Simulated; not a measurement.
## KI: thickness series

The reference is KI in the rock salt structure (space group Fm-3m, No. 225; a = 7.181 Å). Axes: x, y, z lie along the cube axes.

Free-standing slabs (2 atom(s) a layer) normal to the z axis with 15 Å of vacuum; in-plane cell held at bulk.

Calculations: PBE, PAW, 420 eV (no SOC).

Notes on the quantities. excess energy per area of both faces: slab less bulk energy over the cell's area: twice a surface energy; layer's space group: with vacuum.

```tsv
change	gap character	thickness between the outermost nuclei	band gap	excess energy per area of both faces	layer's space group
base	–	–	3.86 eV	–	–
1 layer	(withheld)	–	(withheld)	–	P4/mmm (No. 123)
2 layers	direct at Γ	3.71 Å	3.98 eV	(withheld)	P4/nmm (No. 129)
3 layers	direct at Γ	7.24 Å	3.92 eV	0.17 J/m²	P4/mmm (No. 123)
4 layers	direct at Γ	10.86 Å	(withheld)	0.17 J/m²	P4/nmm (No. 129)
5 layers	direct at Γ	14.44 Å	3.90 eV	0.17 J/m²	P4/mmm (No. 123)
6 layers	direct at Γ	18.04 Å	3.89 eV	0.17 J/m²	P4/nmm (No. 129)
7 layers	direct at Γ	21.63 Å	3.89 eV	0.17 J/m²	P4/mmm (No. 123)
```

### Question
Some entries are withheld; estimate them.

### Answer

- 1 layer, gap character: indirect, M → Γ
- 1 layer, band gap: 3.83 eV
- 2 layers, excess energy per area of both faces: 0.16 J/m²
- 4 layers, band gap: 3.91 eV

Slab and bulk use different k-meshes, which limits the precision of the excess energy. With I present, leaving out spin-orbit coupling can change the band edges. Stability against distortions was not tested. Labels are those of the standard path for the cell's own space group.
